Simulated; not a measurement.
Start of a relaxation of (ZnTe)6/(CdSe)6 zinc blende (001) superlattice on InP -1.0% (CdSe held in this type, which need not be the stable form):

```xyz
24
Lattice="4.1726 0.0000 0.0000 0.0000 4.1726 0.0000 0.0000 0.0000 38.3799" Properties=species:S:1:pos:R:3 pbc="T T T"
Zn     0.0000     0.0000     0.0000
Te     2.0863     0.0000     1.5928
Zn     2.0863     2.0863     3.1856
Te     0.0000     2.0863     4.7784
Zn     0.0000     0.0000     6.3712
Te     2.0863     0.0000     7.9640
Zn     2.0863     2.0863     9.5568
Te     0.0000     2.0863    11.1495
Zn     0.0000     0.0000    12.7424
Te     2.0863     0.0000    14.3351
Zn     2.0863     2.0863    15.9279
Te     0.0000     2.0863    17.5207
Cd     0.0000     0.0000    19.1199
Se     2.0863     0.0000    20.7254
Cd     2.0863     2.0863    22.3310
Se     0.0000     2.0863    23.9365
Cd     0.0000     0.0000    25.5420
Se     2.0863     0.0000    27.1476
Cd     2.0863     2.0863    28.7531
Se     0.0000     2.0863    30.3586
Cd     0.0000     0.0000    31.9642
Se     2.0863     0.0000    33.5697
Cd     2.0863     2.0863    35.1752
Se     0.0000     2.0863    36.7808
```

Computed with PBE (plane waves to 420 eV, PAW). No spin–orbit coupling. Its k-point mesh 6×6×1, Fermi–Dirac width 0.01 eV.

Held fixed: cell quantities a, b, angles; free forces relaxed under 0.02 eV/Å.

### Question
What does it relax into, and how much energy is released?

### Answer
The energy falls by 0.366 eV, and the end has space group Pmm2, which the start had and the run cannot lower.

```xyz
24
Lattice="4.1726 0.0000 0.0000 0.0000 4.1726 0.0000 0.0000 0.0000 39.1574" Properties=species:S:1:pos:R:3 pbc="T T T"
Zn     0.0000     0.0000    -0.0678
Te     2.0863     0.0000     1.5471
Zn     2.0863     2.0863     3.1598
Te     0.0000     2.0863     4.7755
Zn     0.0000     0.0000     6.3921
Te     2.0863     0.0000     8.0073
Zn     2.0863     2.0863     9.6245
Te     0.0000     2.0863    11.2396
Zn     0.0000     0.0000    12.8569
Te     2.0863     0.0000    14.4718
Zn     2.0863     2.0863    16.0901
Te     0.0000     2.0863    17.6925
Cd     0.0000     0.0000    19.5766
Se     2.0863     0.0000    21.2249
Cd     2.0863     2.0863    22.8761
Se     0.0000     2.0863    24.5212
Cd     0.0000     0.0000    26.1698
Se     2.0863     0.0000    27.8152
Cd     2.0863     2.0863    29.4629
Se     0.0000     2.0863    31.1082
Cd     0.0000     0.0000    32.7551
Se     2.0863     0.0000    34.4006
Cd     2.0863     2.0863    36.0467
Se     0.0000     2.0863    37.7061
```
